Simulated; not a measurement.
A stack in vacuum: TaSe2 (1×1) on TiS2 (1×1), started at antiparallel, shifted by (1/3,2/3) (TiS2 octahedral (1T); TaSe2 trigonal-prismatic (1H); facing atoms over hollows or bridges; layers strained to one cell).

Level of theory: PBE+D3(BJ) (plane waves to 420 eV, PAW). Scalar-relativistic, without spin–orbit coupling; the runs are not spin-polarised. Its k-point mesh 15×15×1, Fermi–Dirac width 0.05 eV. A dipole correction is on.

**Question.** Predict its spacing and binding.

**Answer.** gap between facing atomic planes: 2.74 Å
step of the vacuum level across the stack (top less bottom): -0.37 eV
in-plane strain of TaSe2 against the same sheet relaxed alone: -1.9 %
interaction energy of the frozen layers: -37.0 meV/Å²
interaction energy without the D3 term at this geometry: +4.1 meV/Å²
work functions of the lower and upper faces: 5.75 and 5.38 eV
